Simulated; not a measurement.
A bare Nb wire along [110], 9 atoms a period, off equilibrium:

```yaml
crystal:
  lattice:
    - [16.00000, 0.00000, 0.00000]
    - [0.00000, 14.50000, 0.00000]
    - [0.00000, 0.00000, 4.68105]
  atoms:
    - { symbol: Nb, position: [0.35372, 0.38586, 0.00000] }
    - { symbol: Nb, position: [0.35372, 0.50000, 0.50000] }
    - { symbol: Nb, position: [0.35372, 0.61414, 0.00000] }
    - { symbol: Nb, position: [0.50000, 0.38586, 0.50000] }
    - { symbol: Nb, position: [0.50000, 0.50000, 0.00000] }
    - { symbol: Nb, position: [0.50000, 0.61414, 0.50000] }
    - { symbol: Nb, position: [0.64628, 0.38586, 0.00000] }
    - { symbol: Nb, position: [0.64628, 0.50000, 0.50000] }
    - { symbol: Nb, position: [0.64628, 0.61414, 0.00000] }
```

Calculation: PBE (plane waves to 420 eV, PAW). Mesh 1×1×14. No spin polarisation, so a magnetic state wasn't tested. Periodic along z alone, with about 11 Å of vacuum beside it. An idealised model, cut from the bulk lattice. Values not marked SOC lack spin–orbit coupling. Fermi–Dirac width 0.05 eV.

Task: What forces act on the atoms (eV/Å, in the order given)?

Result: 
```
atom      Fx      Fy     Fz
----  ------  ------  -----
Nb1    1.422   2.578  0.000
Nb2    0.944   0.000  0.000
Nb3    1.422  -2.578  0.000
Nb4    0.000   1.723  0.000
Nb5    0.000   0.000  0.000
Nb6    0.000  -1.723  0.000
Nb7   -1.422   2.578  0.000
Nb8   -0.944   0.000  0.000
Nb9   -1.422  -2.578  0.000
```
